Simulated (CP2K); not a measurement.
# A self-consistent single point of TiB2 (P1, 3 atoms in the cell) with CP2K

Level of theory: PBE, GPW, DZVP-MOLOPT-SR-GTH basis, GTH-PBE potentials (GTH_POTENTIALS) run with CP2K.

Input as run:

```
&GLOBAL
  PROJECT run
  RUN_TYPE ENERGY_FORCE
  PRINT_LEVEL LOW
&END GLOBAL
&FORCE_EVAL
  METHOD Quickstep
  STRESS_TENSOR ANALYTICAL
  &DFT
    BASIS_SET_FILE_NAME BASIS_MOLOPT
    POTENTIAL_FILE_NAME GTH_POTENTIALS
    &QS
      METHOD GPW
      EPS_DEFAULT 1E-10
    &END QS
    &MGRID
      CUTOFF 600
      REL_CUTOFF 40
      NGRIDS 5
    &END MGRID
    &SCF
      SCF_GUESS ATOMIC
      EPS_SCF 1E-7
      MAX_SCF 100
      ADDED_MOS 4
      &DIAGONALIZATION
        ALGORITHM STANDARD
      &END DIAGONALIZATION
      &MIXING
        METHOD BROYDEN_MIXING
        ALPHA 0.3
        NBUFFER 12
        BETA 1
      &END MIXING
      &SMEAR ON
        METHOD FERMI_DIRAC
        ELECTRONIC_TEMPERATURE [K] 580.23
      &END SMEAR
    &END SCF
    &KPOINTS
      SCHEME MONKHORST-PACK 8 8 7
      GAMMA_CENTERED T
    &END KPOINTS
    &XC
      &XC_FUNCTIONAL PBE
      &END XC_FUNCTIONAL
    &END XC
    &PRINT
      &MO
        EIGENVALUES T
        OCCUPATION_NUMBERS T
        NDIGITS 8
        FILENAME mo
        &EACH
          QS_SCF 0
        &END EACH
        ADD_LAST NUMERIC
      &END MO
      &MULLIKEN OFF
      &END MULLIKEN
    &END PRINT
  &END DFT
  &SUBSYS
    &CELL
      A 3.02593000 0.00000000 0.00000000
      B -1.51296500 2.62053200 0.00000000
      C 0.00000000 0.00000000 3.22877000
      PERIODIC XYZ
    &END CELL
    &COORD
      SCALED
      Ti       0.00766000     0.00190100     0.00025300
      B        0.32624500     0.66337500     0.50323100
      B        0.66609400     0.33472400     0.49651600
    &END COORD
    &KIND Ti
      BASIS_SET DZVP-MOLOPT-SR-GTH-q12
      POTENTIAL GTH-PBE-q12
    &END KIND
    &KIND B
      BASIS_SET DZVP-MOLOPT-SR-GTH-q3
      POTENTIAL GTH-PBE-q3
    &END KIND
  &END SUBSYS
  &PRINT
    &FORCES ON
    &END FORCES
    &STRESS_TENSOR ON
    &END STRESS_TENSOR
  &END PRINT
&END FORCE_EVAL
```

Log, with long lists cut:

```
 GLOBAL| Method name                                                        CP2K
 GLOBAL| Project name                                                        run
 GLOBAL| Run type                                                   ENERGY_FORCE

 TOTAL NUMBERS AND MAXIMUM NUMBERS

  Total number of            - Atomic kinds:                                   2
                             - Atoms:                                          3
                             - Shell sets:                                     3
                             - Shells:                                        18
                             - Primitive Cartesian functions:                 14
                             - Cartesian basis functions:                     59
                             - Spherical basis functions:                     52

  Maximum angular momentum of- Orbital basis functions:                        3
                             - Local part of the GTH pseudopotential:          2
                             - Non-local part of the GTH pseudopotential:      3

 SCF PARAMETERS         Density guess:                                    ATOMIC
                        max_scf:                                             100
                        max_diis:                                              4
                        eps_scf:                                        1.00E-07
                        eps_diis:                                       1.00E-01
                        eps_eigval:                                     1.00E-05
                        level_shift [a.u.]:                             0.000000
                        added MOs                                         4    0
                        Mixing method:                            BROYDEN_MIXING
                                                charge density mixing in g-space
                        Smear method:                                FERMI_DIRAC
                        Electronic temperature [K]:                        580.2
                        Electronic temperature [a.u.]:                  1.84E-03
                        Accuracy threshold:                             1.00E-10
                        No outer SCF

 Extrapolation method: initial_guess

 Number of electrons:                                                         18
 Number of occupied orbitals:                                                  9
 Number of molecular orbitals:                                                13

 Number of orbital functions:                                                 52
 Number of independent orbital functions:                                     52

 SCF WAVEFUNCTION OPTIMIZATION

  Step     Update method      Time    Convergence         Total energy    Change
     1 NoMix/Diag. 0.30E+00      -     1.75833059       -64.8241769381 -6.48E+01
     2 Broy./Diag. 0.30E+00      -     0.12034230       -65.1172935325 -2.93E-01
     3 Broy./Diag. 0.30E+00      -     0.07731557       -64.2078773129  9.09E-01
     4 Broy./Diag. 0.30E+00      -     0.04597590       -63.8666209655  3.41E-01
     5 Broy./Diag. 0.30E+00      -     0.02031608       -64.1903292898 -3.24E-01
     6 Broy./Diag. 0.30E+00      -     0.00138875       -63.9878776071  2.02E-01
     7 Broy./Diag. 0.30E+00      -     0.00115106       -63.9898975750 -2.02E-03
   [... 2 lines left out ...]
    10 Broy./Diag. 0.30E+00      -     0.00001252       -63.9789072485 -8.36E-05
    11 Broy./Diag. 0.30E+00      -     0.00000936       -63.9790740093 -1.67E-04
    12 Broy./Diag. 0.30E+00      -     0.00000113       -63.9791560505 -8.20E-05
    13 Broy./Diag. 0.30E+00      -     0.00000030       -63.9791681492 -1.21E-05
    14 Broy./Diag. 0.30E+00      -     0.00000008       -63.9791700144 -1.87E-06

  *** SCF run converged in    14 steps ***

  Electronic density on regular grids:        -17.9999999990        0.0000000010
  Core density on regular grids:               17.9999999983       -0.0000000017
  Total charge density on r-space grids:       -0.0000000006
  Total charge density g-space grids:          -0.0000000006

  Overlap energy of the core charge distribution:               0.00000021158677
  Self energy of the core charge distribution:               -119.01795695538600
  Core Hamiltonian energy:                                     31.37059792040127
  Hartree energy:                                              33.29684848508763
  Exchange-correlation energy:                                 -9.62863615275572
  Electronic entropic energy:                                  -0.00002352331985
  Fermi energy:                                                 0.46116951272811

  Total energy:                                               -63.97917001438457
  Total energy (extrapolated to T->0):                        -63.97915825272464

 ENERGY| Total FORCE_EVAL ( QS ) energy [hartree]            -63.979168610710005

 FORCES| Atomic forces [hartree/bohr]
 FORCES|   Atom     x               y               z               |f|
 FORCES|      1 -8.45383936E-03 -2.04098882E-03 -3.23684336E-04   8.70274709E-03
 FORCES|      2  8.30351045E-03  4.81502892E-03 -2.36887239E-03   9.88657401E-03
 FORCES|      3  1.39585093E-04 -2.77801474E-03  2.70313014E-03   3.87862894E-03
 FORCES| Sum    -1.07438211E-05 -3.97464972E-06  1.05734150E-05
 FORCES| Total atomic force                                       1.55892475E-05

 STRESS| Analytical stress tensor [bar]
 STRESS|                        x                   y                   z
 STRESS|      x        1.70975366662E+04   2.95680773470E+03   8.14740292254E+01
 STRESS|      y        2.95680773470E+03   1.14870881750E+04   1.47986478505E+01
 STRESS|      z        8.14740292254E+01   1.47986478505E+01  -1.08975537579E+04
 STRESS| 1/3 Trace                                             5.89569036110E+03
```

The run converged in 14 iterations.

The starting cell comes from a database of computed structures (which also holds hypothetical and non-ambient phases and stackings), without a prior relaxation at this level. Its atoms were displaced at random from the sites of space group no. 191. Spin polarisation is off. Values carry the incompleteness of an atom-centred basis.

Cost on one core of a shared machine: roughly 2 min.
